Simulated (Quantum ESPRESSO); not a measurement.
## Quantum ESPRESSO run on TaReSi (P-62m, 9 atoms in the cell): self-consistent single point

Method of the run: LDA (PZ), GBRV 1.5 ultrasoft (LDA) pseudopotentials (plane waves; Quantum ESPRESSO 7.5).

This input was run:

```fortran
&CONTROL
 calculation = 'scf',
 prefix = 'TaReSi',
 outdir = './out',
 pseudo_dir = './',
 verbosity = 'high',
 tprnfor = .true.,
 tstress = .true.,
/
&SYSTEM
 ibrav = 0,
 nat = 9,
 ntyp = 3,
 ecutwfc = 40,
 ecutrho = 320,
 occupations = 'smearing',
 smearing = 'cold',
 degauss = 0.0073499,
/
&ELECTRONS
 conv_thr = 1e-10,
/
ATOMIC_SPECIES
Ta   180.9479  ta_lda_v1.uspp.F.UPF
Si    28.0850  si_lda_v1.uspp.F.UPF
Re   186.2070  re_lda_v1.2.uspp.F.UPF
ATOMIC_POSITIONS {crystal}
Ta    0.4003700000    0.0000000000    0.5000000000
Ta    0.5996300000    0.5996300000    0.5000000000
Ta    0.0000000000    0.4003700000    0.5000000000
Si    0.3333333333    0.6666666667    0.0000000000
Si    0.6666666667    0.3333333333    0.0000000000
Si    0.0000000000    0.0000000000    0.5000000000
Re    0.7388000000    0.0000000000    0.0000000000
Re    0.2612000000    0.2612000000    0.0000000000
Re    0.0000000000    0.7388000000    0.0000000000
K_POINTS {automatic}
3 3 6  0 0 0
CELL_PARAMETERS {angstrom}
   6.8115600004     0.0000000000     0.0000000000
  -3.4057800002     5.8989839997     0.0000000000
   0.0000000000     0.0000000000     3.2553700000
```

Output, abridged:

```
     Message from routine setup:
     using ibrav=0 with symmetry is DISCOURAGED, use correct ibrav instead
     G-vector sticks info
     --------------------
     sticks:   dense  smooth     PW     G-vecs:    dense   smooth      PW
     Sum        3643    1813    559                85457    30193    4975

     bravais-lattice index     =            0
     lattice parameter (alat)  =      12.8720  a.u.
     unit-cell volume          =     882.7155 (a.u.)^3
     number of atoms/cell      =            9
     number of atomic types    =            3
     number of electrons       =        96.00
     number of Kohn-Sham states=           58
     kinetic-energy cutoff     =      40.0000  Ry
     charge density cutoff     =     320.0000  Ry
     scf convergence threshold =      1.0E-10
     mixing beta               =       0.7000
     number of iterations used =            8  plain     mixing
     Exchange-correlation= SLA  PZ   NOGX NOGC
                           (   1   1   0   0   0   0   0)

     crystal axes: (cart. coord. in units of alat)
               a(1) = (   1.000000   0.000000   0.000000 )
               a(2) = (  -0.500000   0.866025   0.000000 )
               a(3) = (   0.000000   0.000000   0.477918 )

     reciprocal axes: (cart. coord. in units 2 pi/alat)
               b(1) = (  1.000000  0.577350 -0.000000 )
               b(2) = (  0.000000  1.154701  0.000000 )
               b(3) = (  0.000000 -0.000000  2.092407 )

     ./ta_lda_v1.uspp.F.UPF
     Pseudo is Ultrasoft + core correction, Zval = 13.0
     Using radial grid of  921 points,  7 beta functions with:
     Q(r) pseudized with  6 coefficients,  rinner =    1.300   1.300   1.300
                                                       1.300   1.300   1.300
                                                       1.300

     ./si_lda_v1.uspp.F.UPF
     Pseudo is Ultrasoft + core correction, Zval =  4.0
   [... lines left out ...]
         3        Ta     tau(   3) = (  0.0000000  0.4003700  0.5000000  )
         4        Si     tau(   4) = (  0.3333333  0.6666667  0.0000000  )
         5        Si     tau(   5) = (  0.6666667  0.3333333  0.0000000  )
         6        Si     tau(   6) = (  0.0000000  0.0000000  0.5000000  )
         7        Re     tau(   7) = (  0.7388000  0.0000000  0.0000000  )
         8        Re     tau(   8) = (  0.2612000  0.2612000  0.0000000  )
         9        Re     tau(   9) = (  0.0000000  0.7388000  0.0000000  )

     number of k points=    12  Marzari-Vanderbilt smearing, width (Ry)=  0.0073
                       cart. coord. in units 2pi/alat
        k(    1) = (   0.0000000   0.0000000   0.0000000), wk =   0.0370370
        k(    2) = (   0.0000000   0.0000000   0.3487346), wk =   0.0740741
        k(    3) = (   0.0000000   0.0000000   0.6974691), wk =   0.0740741
   [... 9 lines left out ...]

     Dense  grid:    85457 G-vectors     FFT dimensions: (  75,  75,  36)

     Smooth grid:    30193 G-vectors     FFT dimensions: (  54,  54,  25)

     Initial potential from superposition of free atoms

     starting charge      94.4954, renormalised to      96.0000

     negative rho (up, down):  6.823E-01 0.000E+00
     Self-consistent Calculation

     iteration #  1     ecut=    40.00 Ry     beta= 0.70
     Davidson diagonalization with overlap

---- Real-time Memory Report at c_bands before calling an iterative solver
           803 MiB given to the printing process from OS
           121 MiB allocation reported by mallinfo(arena+hblkhd)
------------------
     ethr =  1.00E-02,  avg # of iterations =  2.0

     negative rho (up, down):  6.839E-01 0.000E+00

     total energy              =   -1026.60499862 Ry
     estimated scf accuracy    <       1.11657544 Ry

     iteration #  2     ecut=    40.00 Ry     beta= 0.70
     Davidson diagonalization with overlap

---- Real-time Memory Report at c_bands before calling an iterative solver
           869 MiB given to the printing process from OS
           156 MiB allocation reported by mallinfo(arena+hblkhd)
------------------
     ethr =  1.16E-03,  avg # of iterations =  6.6

     negative rho (up, down):  6.968E-01 0.000E+00

     total energy              =   -1025.65177614 Ry
   [... lines left out ...]
     estimated scf accuracy    <       0.41698943 Ry

   [... 7 blocks of this kind left out ...]

     iteration # 11     ecut=    40.00 Ry     beta= 0.70
     Davidson diagonalization with overlap

---- Real-time Memory Report at c_bands before calling an iterative solver
           877 MiB given to the printing process from OS
           164 MiB allocation reported by mallinfo(arena+hblkhd)
------------------
     ethr =  1.00E-10,  avg # of iterations =  4.2

     negative rho (up, down):  6.965E-01 0.000E+00

     total energy              =   -1027.16681371 Ry
     estimated scf accuracy    <          7.5E-09 Ry

     iteration # 12     ecut=    40.00 Ry     beta= 0.70
     Davidson diagonalization with overlap

---- Real-time Memory Report at c_bands before calling an iterative solver
           877 MiB given to the printing process from OS
           164 MiB allocation reported by mallinfo(arena+hblkhd)
------------------
     ethr =  7.78E-12,  avg # of iterations =  4.8

     negative rho (up, down):  6.965E-01 0.000E+00
     End of self-consistent calculation

          k = 0.0000 0.0000 0.0000 (  3787 PWs)   bands (ev):

   -60.2484 -60.2416 -60.2416 -48.4159 -48.4129 -48.4129 -22.2790 -22.1473
   -22.1473 -22.1115 -22.0901 -22.0901 -22.0546 -22.0546 -22.0217 -15.0948
   -15.0213 -15.0213 -14.8989 -14.8989 -14.8851 -14.7718 -14.7703 -14.7703
     7.4930   9.8399  10.6360  13.0687  13.0687  13.4140  13.4140  14.7169
    15.0612  15.0612  15.5620  16.4170  16.4170  16.5691  16.8049  16.9745
    16.9745  17.9057  17.9057  18.3191  18.3191  19.1597  19.4767  19.4767
    20.4544  20.4544  20.7376  20.8370  21.0227  21.3429  21.3429  21.4458
    21.7064  21.7961

     occupation numbers
     1.0000   1.0000   1.0000   1.0000   1.0000   1.0000   1.0000   1.0000
     1.0000   1.0000   1.0000   1.0000   1.0000   1.0000   1.0000   1.0000
     1.0000   1.0000   1.0000   1.0000   1.0000   1.0000   1.0000   1.0000
     1.0000   1.0000   1.0000   1.0000   1.0000   1.0000   1.0000   1.0000
     1.0000   1.0000   1.0000   1.0000   1.0000   1.0000   1.0000   1.0000
     1.0000   1.0000   1.0000   1.0000   1.0000   1.0000   1.0000   1.0000
     0.0000   0.0000   0.0000   0.0000   0.0000   0.0000   0.0000   0.0000
     0.0000   0.0000

          k = 0.0000 0.0000 0.3487 (  3769 PWs)   bands (ev):

   -60.2474 -60.2407 -60.2407 -48.4136 -48.4105 -48.4105 -22.2735 -22.1461
   -22.1461 -22.1425 -22.1236 -22.1236 -22.0503 -22.0503 -22.0173 -15.0895
   -15.0113 -15.0113 -14.8941 -14.8941 -14.8835 -14.8395 -14.8290 -14.8290
     7.9723  10.0973  10.6932  13.4631  13.4631  13.8260  13.8260  14.6762
    15.0876  15.0876  15.1403  16.1623  16.1967  16.1967  16.4000  16.4000
    16.7667  17.8394  17.8394  18.0227  18.0227  18.4216  19.3444  20.2790
    20.2790  20.6856  20.7990  20.7990  21.0404  21.2983  21.2983  21.7410
    22.0915  22.0915

     occupation numbers
     1.0000   1.0000   1.0000   1.0000   1.0000   1.0000   1.0000   1.0000
     1.0000   1.0000   1.0000   1.0000   1.0000   1.0000   1.0000   1.0000
     1.0000   1.0000   1.0000   1.0000   1.0000   1.0000   1.0000   1.0000
     1.0000   1.0000   1.0000   1.0000   1.0000   1.0000   1.0000   1.0000
   [... lines left out ...]
     the Fermi energy is    20.0307 ev
!    total energy              =   -1027.16681371 Ry
   [... lines left out ...]
     xc contribution           =    -297.25507106 Ry
     ewald contribution        =    -711.46403360 Ry

     convergence has been achieved in  12 iterations

     negative rho (up, down):  6.965E-01 0.000E+00

     Forces acting on atoms (cartesian axes, Ry/au):

     atom    1 type  1   force =    -0.00090375    0.00000000    0.00000000
     atom    2 type  1   force =     0.00045188    0.00078267    0.00000000
     atom    3 type  1   force =     0.00045188   -0.00078267   -0.00000000
     atom    4 type  2   force =     0.00000000   -0.00000000   -0.00000000
     atom    5 type  2   force =     0.00000000    0.00000000    0.00000000
     atom    6 type  2   force =    -0.00000000    0.00000000    0.00000000
     atom    7 type  3   force =     0.00492121    0.00000000    0.00000000
     atom    8 type  3   force =    -0.00246061   -0.00426190    0.00000000
     atom    9 type  3   force =    -0.00246061    0.00426190    0.00000000

     Total force =     0.008666     Total SCF correction =     0.000058

     negative rho (up, down):  6.965E-01 0.000E+00
          total   stress  (Ry/bohr**3)                   (kbar)     P=      -48.36
  -0.00028604   0.00000000  -0.00000000          -42.08        0.00       -0.00
   0.00000000  -0.00028604  -0.00000000            0.00      -42.08       -0.00
  -0.00000000  -0.00000000  -0.00041409           -0.00       -0.00      -60.91

   JOB DONE.
```

The run converged in 12 iterations.

The starting cell comes from a database of computed structures (which also holds hypothetical and non-ambient phases and stackings), without a prior relaxation at this level. Spin polarisation is off. With a pressure of about -5 GPa the cell is away from its equilibrium volume at this level.

Cost on one core of a shared machine: roughly 3 min.
